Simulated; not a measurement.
Consider CaCd2As2 (space group P-3m1, No. 164; a = 4.4468 Å, c = 7.2276 Å).

(Cell as relaxed with PBE.)

Levels (PAW): PBE (420 eV, no SOC); r2SCAN (500 eV, no spin-orbit coupling).

Each level relaxes its own structure.

```json
[
 {"quantity": "volume per atom", "PBE": "24.75 Å³", "r2SCAN": "[?]"},
 {"quantity": "lattice parameter a", "PBE": "4.447 Å", "r2SCAN": "[?]"},
 {"quantity": "lattice parameter c", "PBE": "7.228 Å", "r2SCAN": "[?]"},
 {"quantity": "band gap", "PBE": "0.21 eV", "r2SCAN": "[?]"},
 {"quantity": "gap character", "PBE": "direct at Γ", "r2SCAN": "[?]"}
]
```

Task: What does r2SCAN give?

Result: 
- volume per atom, r2SCAN: 24.22 Å³
- lattice parameter a, r2SCAN: 4.408 Å
- lattice parameter c, r2SCAN: 7.197 Å
- band gap, r2SCAN: 0.77 eV
- gap character, r2SCAN: direct at Γ

PBE's volume per atom lies 0.53 Å³ above r2SCAN's (2.2 %); PBE's lattice parameter a lies 0.039 Å above r2SCAN's (0.9 %); PBE's lattice parameter c lies 0.0303 Å above r2SCAN's (0.4 %); PBE's band gap lies 0.56 eV below r2SCAN's; the two agree on the gap character. Neither level is exact; r2SCAN is the comparison here, not a measurement.

Whether these cells are dynamically stable was not tested. A zero or small gap of CaCd2As2 can be the functional's error rather than a property of the material.
